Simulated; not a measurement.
The starting structures come from a database of crystals and need not be the phases stable at ambient conditions.

Evanescent states of TlAsF6 (R-3, not sure to be the ambient phase, 8 atoms a cell, 16.2 Å³ an atom, -4 GPa at this level) along the normal of (100)

All values below come from r2SCAN (plane waves, PAW).

No gap correction and no spin-orbit coupling; mid-gap values are interpolated between computed energies.

Energies count from the valence-band top; κ is the least over a 4×4 mesh across the current.

```
E (eV)  κ (1/Å)  where
------  -------  -----
0.12      0.229  off Γ
0.36      0.357  off Γ
0.60      0.418  off Γ
0.84      0.450  off Γ
1.08      0.472  off Γ
1.32      0.487  off Γ
1.56      0.497  off Γ
1.80      0.501  off Γ
2.04      0.502  off Γ
2.28      0.500  off Γ
2.52      0.494  off Γ
2.76      0.486  off Γ
3.00      0.474  off Γ
3.24      0.460  off Γ
3.48      0.443  off Γ
3.72      0.423  off Γ
3.96      0.399  off Γ
4.20      0.371  off Γ
4.44      0.336  off Γ
4.68      0.292  off Γ
4.92      0.234  off Γ
5.16      0.138  off Γ
```

How thick must the barrier be to attenuate the transmission by 10^4 when the electrodes' Fermi level lies at 4.92 eV, and what attenuation does that film give at 0.12 eV?

d = 4 ln 10 / (2 × 0.234) = 19.7 Å. At 0.12 eV it gives 4 × 0.229/0.234 = 3.9 decades.
